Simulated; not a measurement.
ZrN, pressure series

Start from ZrN in the rock salt structure (space group Fm-3m, No. 225; a = 4.5862 Å).

Cell and atoms are relaxed at each pressure.

Level of theory: Kohn–Sham DFT with the r2SCAN functional, run with PAW and 500 eV plane waves, no spin-orbit coupling.

Notes on the quantities. enthalpy: H = E + PV relative to the base's energy.

```json
[
 {"change": "base", "density": "7.25 g/cm³", "enthalpy": "–", "shortest interatomic distance": "2.293 Å"},
 {"change": "pressure −2 GPa", "density": "7.19 g/cm³", "enthalpy": "-0.15 eV/atom", "shortest interatomic distance": "2.299 Å"},
 {"change": "pressure −1 GPa", "density": "7.22 g/cm³", "enthalpy": "-0.08 eV/atom", "shortest interatomic distance": "2.296 Å"},
 {"change": "pressure 1.8 GPa", "density": "7.29 g/cm³", "enthalpy": "+0.13 eV/atom", "shortest interatomic distance": "2.288 Å"},
 {"change": "pressure 4.2 GPa", "density": "7.36 g/cm³", "enthalpy": "+0.31 eV/atom", "shortest interatomic distance": "2.281 Å"},
 {"change": "pressure 9 GPa", "density": "7.48 g/cm³", "enthalpy": "+0.67 eV/atom", "shortest interatomic distance": "2.269 Å"},
 {"change": "pressure 18 GPa", "density": "7.70 g/cm³", "enthalpy": "+1.31 eV/atom", "shortest interatomic distance": "2.247 Å"},
 {"change": "pressure 30 GPa", "density": "7.96 g/cm³", "enthalpy": "+2.15 eV/atom", "shortest interatomic distance": "2.223 Å"},
 {"change": "pressure 45 GPa", "density": "8.25 g/cm³", "enthalpy": "+3.16 eV/atom", "shortest interatomic distance": "2.196 Å"},
 {"change": "pressure 60 GPa", "density": "8.52 g/cm³", "enthalpy": "+4.13 eV/atom", "shortest interatomic distance": "2.172 Å"}
]
```

Load acts through the strain it causes; cell and atoms are relaxed under it. Stability against distortions was not tested. Competing high-pressure phases were not computed. All final runs are without spin polarisation. An odd electron count without spin: ZrN.
